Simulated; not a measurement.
**Pressure series in Sb**

Start from Sb in the A7 type structure (space group R-3m, No. 166; a = 4.268 Å, c = 10.718 Å (hexagonal axes)).

Cell and atoms are relaxed at each pressure, starting from the relaxed structure of the neighbouring case nearer to 0 GPa.

Level of theory: DFT with PBEsol-D3(BJ), PAW potentials and a 420 eV plane-wave cutoff, no spin-orbit coupling.

Computed cases, in order: pressure −2 GPa; pressure −1 GPa; 0 GPa (base); pressure 3 GPa; pressure 7 GPa; pressure 15 GPa; pressure 30 GPa; pressure 50 GPa; pressure 75 GPa; pressure 100 GPa.

Between which two neighbouring cases does the structure become body-centred cubic?

Between pressure 30 GPa (R-3m (No. 166)) and pressure 50 GPa (Im-3m (No. 229)). The whole series: pressure −2 GPa: R-3m (No. 166); pressure −1 GPa: R-3m (No. 166); 0 GPa (base): R-3m (No. 166); pressure 3 GPa: R-3m (No. 166); pressure 7 GPa: Pm-3m (No. 221); pressure 15 GPa: R-3m (No. 166); pressure 30 GPa: R-3m (No. 166); pressure 50 GPa: Im-3m (No. 229); pressure 75 GPa: Im-3m (No. 229); pressure 100 GPa: Im-3m (No. 229).

At 7 GPa the A7 distortion has vanished and the structure is simple cubic within a tolerance of 0.01 Å. At 15 and 30 GPa it is a slightly rhombohedrally distorted simple cubic lattice with one atom per primitive cell, no longer the A7 structure, though the space group is again R-3m. Load acts through the strain it causes; cell and atoms are relaxed under it. Whether these cells are dynamically stable was not tested. The step to body-centred cubic marks where the relaxation leaves the compressed structure, not the pressure at which body-centred cubic becomes the stable phase: enthalpies of competing phases were not compared at equal pressure.
